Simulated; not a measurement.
# TiSi2, response to strain

Base system: TiSi2 (space group Fddd, No. 70; a = 4.7804 Å, b = 8.2321 Å, c = 8.5219 Å). Axes: x, y, z lie along a, b, c of the conventional cell.

Strains are applied to the cell and any free atomic positions relax; under stress the whole cell relaxes.

All numbers come from r2SCAN, PAW, 500 eV (no spin-orbit coupling), earlier PAW set.

Notes on the quantities. energy relative to the base: free energy F; pressure: mean of the normal stresses, compression positive.

| case | volume per atom | energy relative to the base | pressure |
|---|---|---|---|
| base | 13.97 Å³ | 0 meV/atom | 0.0 GPa |
| isotropic strain −5.29 % | 11.87 Å³ | +198 meV/atom | 34.9 GPa |
| isotropic strain −2.69 % | 12.88 Å³ | +47 meV/atom | 14.7 GPa |
| isotropic strain +4.09 % | 15.76 Å³ | +86 meV/atom | -13.9 GPa |
| uniaxial strain ε_yy = −1.61 % | 13.75 Å³ | +3.9 meV/atom | 2.2 GPa |
| uniaxial strain ε_zz = −0.66 % | 13.88 Å³ | +0.8 meV/atom | 1.2 GPa |
| uniaxial strain ε_zz = +1.07 % | 14.12 Å³ | +2.0 meV/atom | -1.8 GPa |
| tensor shear ε_xz = +3.30 % | 13.96 Å³ | +21 meV/atom | 0.3 GPa |
| tensor shear ε_xz = +1.26 % | 13.97 Å³ | +3.1 meV/atom | 0.0 GPa |
| uniaxial stress, 2 GPa tension along x | 14.04 Å³ | +0.6 meV/atom | – |

Without a gap, meshes like the base's 13×13×13 leave anisotropic stresses uncertain by several tenths of a GPa, and small strain energies with them. Stability under load was not tested beyond the relaxation. All final runs are without spin polarisation.
